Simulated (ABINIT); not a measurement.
Input and output of a self-consistent single point for Hf (Fm-3m, 1 atom in the cell) (ABINIT).

Method: PBEsol, PAW (JTH v2.0 PBE PAW, files made for PBE) (plane waves; ABINIT 10.0.3).

```xyz
1
Lattice="0.0000 2.2200 2.2200 2.2200 0.0000 2.2200 2.2200 2.2200 0.0000" Properties=species:S:1:pos:R:3 pbc="T T T"
Hf     0.0000     0.0000     0.0000
```

Reference input (self-consistent single point, DFT, LDA (PW92), plane waves, PAW (JTH v2.0 LDA PAW)): pseudos = [Hf.LDA_PW-JTH.xml]; ecut = 544 eV; pawecutdg = 1088 eV; pawxcdev = 0; occopt = 3; tsmear = 0.00183747 Ha; ngkpt = 13 13 13; nshiftk = 1; shiftk = 0 0 0; potentials = JTH v2.0 LDA PAW; nband = 11; kptopt = 1. This run's input differs from it in these lines:

```diff
@@ -1,4 +1,4 @@
-# Hf, JTH v2.0 LDA PAW
+# Hf, JTH v2.0 PBE PAW
 pp_dirpath "./"
-pseudos "Hf.LDA_PW-JTH.xml"
+pseudos "Hf.GGA_PBE-JTH.xml"
 acell 3.1395541085 3.1395541085 3.1395541085 Angstrom
@@ -16,2 +16,3 @@
 pawxcdev 0
+ixc -116133
 occopt 3
```

Its files differ too (potentials: JTH v2.0 LDA PAW → JTH v2.0 PBE PAW).

Output, abridged:

```
--- !BeginCycle
solver: {iscf: 17, nstep: 50, nline: 4, wfoptalg: 10, }
tolerances: {toldfe: 1.00E-09, }
...

     iter   Etot(hartree)      deltaE(h)  residm     nres2
 ETOT  1  -49.614611323428    -4.961E+01 2.683E+00 1.095E+00
 ETOT  2  -50.085927197625    -4.713E-01 6.107E-02 1.765E-01
 ETOT  3  -50.085274358363     6.528E-04 1.761E-02 1.542E-02
 ETOT  4  -50.085298577360    -2.422E-05 3.792E-03 3.645E-04
 ETOT  5  -50.085300561616    -1.984E-06 1.612E-03 3.403E-06
 ETOT  6  -50.085300552676     8.941E-09 1.242E-03 2.847E-07
 ETOT  7  -50.085300553208    -5.317E-10 3.601E-04 1.157E-08
 ETOT  8  -50.085300553198     9.884E-12 4.947E-04 8.347E-11
 At SCF step    8, etot is converged :
  for the second time, diff in etot=  9.884E-12 < toldfe=  1.000E-09

 Cartesian components of stress tensor (hartree/bohr^3)
  sigma(1 1)=  5.21389310E-05  sigma(3 2)=  0.00000000E+00
  sigma(2 2)=  5.21389310E-05  sigma(3 1)=  0.00000000E+00
  sigma(3 3)=  5.21389310E-05  sigma(2 1)=  0.00000000E+00

 ----iterations are completed or convergence reached----

 reduced coordinates (array xred) for    1 atoms
       0.000000000000      0.000000000000      0.000000000000
 cartesian forces (eV/Angstrom) at end:
    1     -0.00000000000000    -0.00000000000000    -0.00000000000000
 frms,max,avg= 0.0000000E+00 0.0000000E+00   0.000E+00  0.000E+00  0.000E+00 e/A
 length scales=  5.932897444441  5.932897444441  5.932897444441 bohr
   [... lines left out ...]
 Fermi (or HOMO) energy (hartree) =  -0.07211   Average Vxc (hartree)=  -0.42759
 Fermi (or HOMO) energy (eV) =  -1.96229   Average Vxc (eV)= -11.63542
   [... lines left out ...]
'-kT*entropy'       : -4.29116398907237E-04
total_energy        : -5.00853038232235E+01
total_energy_eV     : -1.36289042807846E+03
...

-Cartesian components of stress tensor (GPa)         [Pressure= -1.5340E+00 GPa]
- sigma(1 1)=  1.53398005E+00  sigma(3 2)=  0.00000000E+00
- sigma(2 2)=  1.53398005E+00  sigma(3 1)=  0.00000000E+00
- sigma(3 3)=  1.53398005E+00  sigma(2 1)=  0.00000000E+00

 Calculation completed.
```

The run converged in 8 iterations. Against the reference run the pressure goes from -5.72 to -1.53 GPa.

The starting cell comes from a database of published, mostly measured structures (it also holds non-ambient and calculated ones), without a prior relaxation at this level. The potentials were made for another functional than the one used.

Cost on one core of a shared machine: roughly 40 s.
